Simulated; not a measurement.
An input for (Bi,Sb)2O2Se alloy cell BiO2SbSe (Bi2O2Se type start):

Input:
```yaml
crystal:
  lattice:
    - [1.924380049, -1.924380091, -6.305452765]
    - [0.046010886, -7.651509074, -0.000000097]
    - [-7.65150914, 0.046010886, 0.000000024]
  atoms:
    - { symbol: Bi, position: [0.263943016, 0.684014215, 0.31598571] }
    - { symbol: Sb, position: [0.327380808, 0.668154814, 0.831845228] }
    - { symbol: Sb, position: [0.327380858, 0.168154726, 0.331845231] }
    - { symbol: Bi, position: [0.263943077, 0.184014336, 0.815985821] }
    - { symbol: Sb, position: [0.6726191, 0.831845202, 0.168154825] }
    - { symbol: Bi, position: [0.736057003, 0.815985681, 0.684014304] }
    - { symbol: Bi, position: [0.736057139, 0.315985646, 0.184014355] }
    - { symbol: Sb, position: [0.672619087, 0.331845188, 0.668154857] }
    - { symbol: Se, position: [-0.014501041, 0.503625345, 0.496374632] }
    - { symbol: Se, position: [0.014501042, 0.496374707, 0.003625175] }
    - { symbol: Se, position: [0.014501068, -0.003625074, 0.503625035] }
    - { symbol: Se, position: [-0.014501035, 0.003625201, -0.003625347] }
    - { symbol: O, position: [0.499999952, 0.628701328, 0.121298775] }
    - { symbol: O, position: [0.499999994, 0.621298812, 0.628701272] }
    - { symbol: O, position: [0.500000053, 0.121298846, 0.128701248] }
    - { symbol: O, position: [0.49999996, 0.128701243, 0.621298784] }
    - { symbol: O, position: [0.500000042, 0.371298684, 0.378701263] }
    - { symbol: O, position: [0.499999919, 0.378701195, 0.871298795] }
    - { symbol: O, position: [0.500000036, 0.878701148, 0.37129882] }
    - { symbol: O, position: [0.499999922, 0.871298787, 0.878701222] }
basis:
  ecutwfc: 420
  ecutrho_ratio: 4
  xc_grid: 2
kpoints:
  mp_grid: { grid: [4, 3, 3] }
  band_path: { path: [VBM, CBM], npoints: 4 }
hamiltonian:
  xc: pbe
  dispersion: none
  pseudopotentials: { kind: paw }
scf:
  n_extra_bands: 18
  occupations: { method: fermi_dirac, width: 0.01 }
output:
  forces: true
  stress: true
  eigenstates:
    kpoints:
      - [0.0, 0.0, 0.0]
      - [-0.5, 0.0, 0.0]
    e_range: [-4.0, 6.0]
    localisation: true
relax:
  f_tol: 0.03
  max_steps: 90
  cell: { stress_tol: 0.15 }
```

These are PBE (plane waves to 420 eV, PAW) values and carry that method's errors. Spin–orbit coupling is left out. Its k-point mesh 4×3×3, Fermi–Dirac width 0.01 eV.

Q: Write the closing report of this run, without the band table and long remarks, to eight decimals at most.

A: 
```
SCF converged after 6 iterations
Free energy (F): -101938.867722 eV
Harris-Foulkes:  -101938.867722 eV  (|F-HF|=0.00e0)
Internal energy: -101938.867722 eV  (E = F + TS)
E sigma→0 (E₀):  -101938.867722 eV
Fermi energy:    10.576613 eV
--- Per-component energies (eV) ---
  E_band       = -2301.377240
  E_kinetic    = 3900.678396
  E_local      = -22871.921460  (includes V_loc(G=0)·N_el)
  E_nonlocal   = 1705.883825
  E_hartree    = 9802.926547
  E_xc         = -2171.191653
  E_vxc        = -2113.444300  (∫ρ·V_xc dr)
  E_paw        = -69859.647962  (= ΣΔE_a)
  E_vpaw       = -2528.442197  (= ΣTr[D̂ρ^β])
  E_aug_tail   = 0.015148  (compensation charges beyond the density's cutoff)
  E_ewald      = -22445.610562
  E_smearing   = 0.000000  (= −TS)
  E_closure    = 0.000000  (closes the sum)
  Σ components = -101938.867722   (vs F -101938.867722, Δ=0.00e0)
--- Forces (eV/Å), atoms counted from 1 ---
  atom   1  Bi    -0.00031884     0.00031884    -0.01116103
  atom   2  Sb    -0.00022015     0.00022015    -0.01490879
  atom   3  Sb    -0.00022015     0.00022015    -0.01490879
  atom   4  Bi    -0.00031884     0.00031884    -0.01116103
  atom   5  Sb     0.00022015    -0.00022015     0.01490879
  atom   6  Bi     0.00031884    -0.00031884     0.01116103
  atom   7  Bi     0.00031884    -0.00031884     0.01116103
  atom   8  Sb     0.00022015    -0.00022015     0.01490879
  atom   9  Se     0.00012899    -0.00012899    -0.00165262
  atom  10  Se    -0.00012899     0.00012899     0.00165262
  atom  11  Se    -0.00012899     0.00012899     0.00165262
  atom  12  Se     0.00012899    -0.00012899    -0.00165262
  atom  13  O      0.00315152    -0.00295005    -0.00025530
  atom  14  O     -0.00295005     0.00315152     0.00025530
  atom  15  O     -0.00295005     0.00315152     0.00025530
  atom  16  O      0.00315152    -0.00295005    -0.00025530
  atom  17  O     -0.00315152     0.00295005     0.00025530
  atom  18  O      0.00295005    -0.00315152    -0.00025530
  atom  19  O      0.00295005    -0.00315152    -0.00025530
  atom  20  O     -0.00315152     0.00295005     0.00025530
  max |Σ_I F_I| component: 3.90e-18 eV/Å
--- Stress (GPa, compression-positive) ---
        0.016943       0.035472      -0.000179
        0.035472       0.016943       0.000179
       -0.000179       0.000179      -0.100698
  P = ⅓ Tr σ = -0.0223 GPa (-0.223 kbar)
--- Relaxed structure (6 steps of the walk, 6 accepted, 1 SCFs on fresh bases) ---
  F+E_penalty+E_count = -101938.86772178 eV   max|allowed force component| = 1.491e-2 eV/Å   (the final SCF, on the basis selected at the relaxed cell)
  cell:  # Å, volume = 369.0203 Å³
    - [1.93994081, -1.93994081, -6.16978676]
    - [0.02723765, -7.73368561, 0.00035406]
    - [-7.73368561, 0.02723765, -0.00035406]
  atoms:
    - { symbol: Bi, position: [0.25084896, 0.68724381, 0.31275619] }
    - { symbol: Sb, position: [0.33219589, 0.66693673, 0.83306327] }
    - { symbol: Sb, position: [0.33219589, 0.16693673, 0.33306327] }
    - { symbol: Bi, position: [0.25084896, 0.18724381, 0.81275619] }
    - { symbol: Sb, position: [0.66780411, 0.83306327, 0.16693673] }
    - { symbol: Bi, position: [0.74915104, 0.81275619, 0.68724381] }
    - { symbol: Bi, position: [0.74915104, 0.31275619, 0.18724381] }
    - { symbol: Sb, position: [0.66780411, 0.33306327, 0.66693673] }
    - { symbol: Se, position: [-0.00687858, 0.50172027, 0.49827973] }
    - { symbol: Se, position: [0.00687858, 0.49827973, 0.00172027] }
    - { symbol: Se, position: [0.00687858, -0.00172027, 0.50172027] }
    - { symbol: Se, position: [-0.00687858, 0.00172027, -0.00172027] }
    - { symbol: O, position: [0.50000653, 0.63104936, 0.11894399] }
    - { symbol: O, position: [0.49999347, 0.61894399, 0.63104936] }
    - { symbol: O, position: [0.49999347, 0.11894399, 0.13104936] }
    - { symbol: O, position: [0.50000653, 0.13104936, 0.61894399] }
    - { symbol: O, position: [0.49999347, 0.36895064, 0.38105601] }
    - { symbol: O, position: [0.50000653, 0.38105601, 0.86895064] }
    - { symbol: O, position: [0.50000653, 0.88105601, 0.36895064] }
    - { symbol: O, position: [0.49999347, 0.86895064, 0.88105601] }
```

Cost: around 20 core-minutes (rough).
